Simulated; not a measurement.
Base system: TiN in the rock salt structure (space group Fm-3m, No. 225; a = 4.2474 Å; relaxed with 0.1 eV smearing). Axes: x, y, z lie along the cube axes.

(Cell as relaxed with PBE.)

Levels (PAW, earlier PAW set): PBE (420 eV, scalar-relativistic without spin-orbit coupling); r2SCAN (500 eV, scalar-relativistic without spin-orbit coupling).

Each level relaxes its own structure.

| base | PBE | r2SCAN |
|---|---|---|
| volume per atom | 9.58 Å³ | 9.49 Å³ |
| lattice parameter a | 4.247 Å | 4.234 Å |
| band gap | zero | zero |

Modification: tensile biaxial strain of 2.30 % in the plane normal to [001], as in epitaxy on a mismatched substrate; the out-of-plane cell vector and the atoms relax.

| quantity | PBE | r2SCAN |
|---|---|---|
| shortest interatomic distance | 2.103 Å | 2.096 Å |
| energy relative to the base (free energy F) | +19 meV/atom | +20 meV/atom |
| mean in-plane stress (compression positive) | -12.8 GPa | -13.7 GPa |
| ratio −ε⊥/ε∥ | 0.42 | 0.43 |

PBE's shortest interatomic distance lies 0.007 Å above r2SCAN's (0.3 %); PBE's energy relative to the base lies 1.1 meV/atom below r2SCAN's; PBE's in-plane stress lies 0.9 GPa above r2SCAN's. Neither level is exact; r2SCAN is the comparison here, not a measurement.

No phonon test of stability was made. All final runs are without spin polarisation. An odd electron count without spin: TiN.
